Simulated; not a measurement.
Starting structure for the (310) surface of fcc Pt in its 1x1 cell, outermost plane spacing 0.63 Å in the ideal cut.

```
CELL_PARAMETERS angstrom
      3.97000     0.00000     0.00000
      0.00000     6.27712     0.00000
      0.00000     0.00000    26.50000
ATOMIC_POSITIONS crystal
  Pt 0.50000 0.70000 0.31050
  Pt 0.00000 0.40000 0.33419
  Pt 0.50000 0.10000 0.35788
  Pt 0.00000 0.80000 0.38156
  Pt 0.50000 0.50000 0.40525
  Pt 0.00000 0.20000 0.42894
  Pt 0.50000 0.90000 0.45263
  Pt 0.00000 0.60000 0.47631
  Pt 0.50000 0.30000 0.50000
  Pt 0.00000 0.00000 0.52369
  Pt 0.50000 0.70000 0.54737
  Pt 0.00000 0.40000 0.57106
  Pt 0.50000 0.10000 0.59475
  Pt 0.00000 0.80000 0.61844
  Pt 0.50000 0.50000 0.64212
  Pt 0.00000 0.20000 0.66581
  Pt 0.50000 0.90000 0.68950
```

All values below come from PBE (plane waves to 420 eV, PAW).

Set-up: 17 atoms, 10.0 Å thick at the start (thin: gaps and levels are the slab's own); mesh 10x6x1; 0.1 eV smearing; dipole correction on; all atoms relaxed; symmetry of the start imposed; no spin, no spin-orbit, no U.

Problem. Which atoms move most when this structure relaxes, how far, and what energy is gained?

Solution. the energy falls by 0.48 eV. Moves over a fifth of the largest (Å, atoms counted from 1):

```csv
atom,Δx,Δy,Δz
Pt1,0.00,-0.03,0.19
Pt17,0.00,0.03,-0.19
Pt4,0.00,0.14,-0.10
Pt14,0.00,-0.14,0.10
Pt3,0.00,0.09,-0.09
Pt15,0.00,-0.09,0.09
Pt2,0.00,0.06,0.10
Pt16,0.00,-0.06,-0.10
Pt5,0.00,-0.01,0.07
Pt13,0.00,0.01,-0.07
```

Path of the relaxation:

| step | E − E_final (eV) | largest force component (eV/Å) |
|---|---|---|
| 1 | 0.478 | 1.277 |
| 2 | 0.083 | 0.664 |
| 3 | 0.009 | 0.073 |
| 5 | 0.000 | 0.014 |
